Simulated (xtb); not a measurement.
xtb 6.7.1, GFN2-xTB: Nb(NH)(NEt2)2(Me) (CC[N](CC)[Nb]([CH3])(=[NH])[N](CC)CC), 37 atoms. The geometry is a generated start, not checked to be a minimum at this level.

```json
{
 "method": "GFN2-xTB",
 "--acc": "1 (default)",
 "--etemp (K)": "300 (default)",
 "detailed input (--input)": "none: ANC optimiser, Lindh (1995) Hessian, microcycle=20, maxdispl=1.0, hlow=0.01 (default)",
 "basis_functions": "82",
 "valence_electrons": "80"
}
```

Charge 0 and multiplicity 1 are set for this test and not shown to be the ground state.

The structure is relaxed from this start with --opt LEVEL for the levels crude, sloppy, loose, lax, normal, tight, vtight, extreme, once each. Up to the end of the extreme run atoms move by at most 1.5 Å along an axis.

Which level is enough to come within 5 meV of the tightest end point?

vtight: 122 cycles against 122, ending 0.000 meV above.

```
level    cycles  energy above the extreme run (meV)  gradient norm (eV/Å)
-------  ------  ----------------------------------  --------------------
crude         1                                  57                  0.12
sloppy        1                                  57                  0.12
loose         1                                  57                  0.12
lax           1                                  57                  0.12
normal       22                                  43                 0.014
tight        44                                  42                0.0050
vtight      122                          under 0.01                0.0013
extreme     122                                   —                0.0013
```
